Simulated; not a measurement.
Starting structure for the (110) surface of 3C silicon carbide, OH on every dangling bond (bottom of the slab: built like the top, H on every dangling bond, free).

```xyz
22
Lattice="3.0971 0.0000 0.0000 0.0000 4.3800 0.0000 0.0000 0.0000 30.5000" Properties=species:S:1:pos:R:3 pbc="T T T"
Si     0.0000     0.0000     9.2744
C      1.5486     1.0950     9.2744
Si     1.5486     2.1900    10.8230
C      0.0000     3.2850    10.8230
Si     0.0000     0.0000    12.3715
C      1.5486     1.0950    12.3715
Si     1.5486     2.1900    13.9201
C      0.0000     3.2850    13.9201
Si     0.0000     0.0000    15.4687
C      1.5486     1.0950    15.4687
Si     1.5486     2.1900    17.0172
C      0.0000     3.2850    17.0172
Si     0.0000     0.0000    18.5658
C      1.5486     1.0950    18.5658
Si     1.5486     2.1900    20.1143
C      0.0000     3.2850    20.1143
H      0.0000     3.5255     8.0660
H      1.5486     1.7474     8.3518
O      1.5486     1.1681    21.5595
H      1.5620     1.5907    22.4340
O      0.0000     4.1048    21.2738
H      0.0332     3.6827    22.1479
```

Computed with PBE (plane waves to 420 eV, PAW).

Model: 22-atom slab, 14.4 Å thick at the start with caps and adatoms, 9x7x1 mesh, Fermi-Dirac 0.025 eV, dipole correction, 4 atoms held, the rest relaxed; no symmetry held; no spin, no spin-orbit, no U. Held atoms (counted from 1): 7, 8, 9, 10.

Q: Which atoms move most when this structure relaxes, how far, and what energy is gained?

A: the energy falls by 2.12 eV. It is one candidate, not shown to be the stable structure of the face. Moves over a fifth of the largest (Å, atoms counted from 1):

```
atom     Δx    Δy     Δz
----  -----  ----  -----
H22    0.72  0.81  -0.65
H20    0.74  0.07  -0.28
O19   -0.11  0.57   0.16
```

Path of the relaxation:

```csv
step,E − E_final (eV)
1,2.123
4,0.810
7,0.333
10,0.035
12,0.013
17,0.002
20,0.000
23,0.000
```
